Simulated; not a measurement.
The slab is rutile TiO2(110), 1x3 cell, 3 trilayers, lowest trilayer fixed; cell 6.5 x 8.9 Å; three cation sites carry F and three O sites H, as after HF; about 9 Å thick over the host's atoms, 18 atoms held. Method: PBE-D3(BJ) (plane waves to 420 eV, PAW). Sampling: 2x2x1 k points. The slab states were run without spin polarisation. No Hubbard U. Slab thickness, cell and mesh are as stated and are not converged limits. No zero-point or entropy terms are included. Each state was relaxed from one prepared geometry.

One AlCl3 a cell is brought to rutile TiO2(110) with three F and three H. Relaxed result near the molecule:

```csv
atom,x (Å),y (Å),z (Å)
O(0),6.476,0.058,10.099
O(36),6.477,5.904,10.100
F(54),3.185,0.040,10.777
F(55),3.437,2.978,10.754
F(56),3.190,5.922,10.780
H(57),6.081,0.242,10.990
H(58),6.737,2.981,11.026
H(59),6.074,5.723,10.988
Al(a0),4.005,2.975,12.439
Cl(a1),2.201,2.967,13.517
Cl(a2),5.297,1.261,12.712
Cl(a3),5.300,4.684,12.712
```

**Question.** What is the energy change on arrival against the free AlCl3 and the slab before, and how much of it is dispersion?

**Answer.** -1.86 eV (negative: bound); the D3 term gives -0.64 eV of it. Bonds to the surface: F(55)-Al(a0) 1.78 Å. AlCl3 stays whole on arrival: Al keeps its three Cl and binds a surface F as a fourth neighbour.

Here AlCl3 is the monomer.
